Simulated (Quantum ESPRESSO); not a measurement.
## Variants of one calculation on BiBrO (P4/nmm, 6 atoms in the cell)

```xyz
6
Lattice="3.9278 0.0000 0.0000 0.0000 3.9278 0.0000 0.0000 0.0000 8.3943" Properties=species:S:1:pos:R:3 pbc="T T T"
Bi     0.0000     1.9639     7.1473
Bi     1.9639     0.0000     1.2471
Br     1.9639     0.0000     5.5847
Br     0.0000     1.9639     2.8097
O      0.0000     0.0000     0.0000
O      1.9639     1.9639     0.0000
```

Base run A: PBEsol, PseudoDojo standard norm-conserving (PBESOL) pseudopotentials (Quantum ESPRESSO), self-consistent single point.

Its settings: ecutwfc = 85 Ry; occupations = smearing; smearing = fermi-dirac; degauss = 0.000734986 Ry; potentials = {Bi: Bi.upf, Br: Br.upf, O: O.upf}; K_POINTS = automatic 6 6 3 1 1 1; conv_thr = 1e-10 Ry; mixing_beta = 0.7.

The starting cell comes from a database of computed structures (which also holds hypothetical and non-ambient phases and stackings), without a prior relaxation at this level. Spin-orbit coupling is off. Another mesh or the band path of this cell gives a smaller gap, so this value is not converged in the mesh.

ΔF is the free energy per atom less that of run A. A dash stands where there is no value to compare (another energy zero or no entropy term, no result, no spin, no clean gap, or a mesh too coarse for one). Absolute energies have different zeros for different potentials, functionals, Hubbard and dispersion terms and are not compared across them.

| run | change | ΔF (meV/atom) | pressure (GPa) | largest force (eV/Å) | gap on the mesh (eV) | k-points | valence electrons |
|---|---|---|---|---|---|---|---|
| A | base | 0.00 | -1.13 | 0.078 | 2.681 | 12 | 56 |
| B | nosym: default → true | 0.00 | -1.13 | 0.078 | 2.681 | 54 | 56 |
| C | ecutrho: default → 680 Ry | 0.01 | -1.13 | 0.078 | 2.681 | 12 | 56 |
| D | lattice scaled by 0.985 | 5.0 | 2.96 | 0.577 | 2.736 | 12 | 56 |
| E | 1 x 1 x 2 supercell, mesh divided and rounded up; K_POINTS: automatic 6 6 3 1 1 1 → automatic 6 6 2 1 1 1 | 0.00 | -1.13 | 0.078 | 2.714 | 6 | 112 |
| F | nbnd: default → 29 | 0.00 | -1.13 | 0.078 | 2.681 | 12 | 56 |
| G | K_POINTS: automatic 6 6 3 1 1 1 → automatic 4 4 2 1 1 1 | -1.49 | -1.13 | 0.070 | 3.298 | 3 | 56 |
| H | K_POINTS: automatic 6 6 3 1 1 1 → automatic 7 7 3 1 1 1 | 0.07 | -1.13 | 0.078 | 2.551 | 20 | 56 |
| I | conv_thr: 1e-10 Ry → 1e-05 Ry | 0.00 | -1.13 | 0.077 | 2.681 | 12 | 56 |
| J | ecutwfc: 85 Ry → 55 Ry; pseudopotentials: {Bi: Bi.upf, Br: Br.upf, O: O.upf} → {Bi: Bi_pbe_v1.uspp.F.UPF, Br: br_pbe_v1.4.uspp.F.UPF, O: O.pbe-n-kjpaw_psl.0.1.UPF}; ecutrho: default → 440 Ry; input_dft: default → pbesol | – | -1.09 | 0.069 | 2.679 | 12 | 56 |

Run G against A: The free energy drops by 1.5 meV/atom, the pressure stays at -1.13 GPa, the largest force goes from 0.078 to 0.070 eV/Å and the gap on the mesh goes from 2.681 to 3.298 eV.

Run D against A: The free energy rises by 5.0 meV/atom, the pressure goes from -1.13 to 2.96 GPa, the largest force goes from 0.078 to 0.577 eV/Å and the gap on the mesh goes from 2.681 to 2.736 eV.

Run E against A: The free energy hardly moves (within 1 meV/atom), the pressure stays at -1.13 GPa, the largest force stays at 0.078 eV/Å and the gap on the mesh goes from 2.681 to 2.714 eV, because the rounded-up mesh samples other k-points of the same crystal.
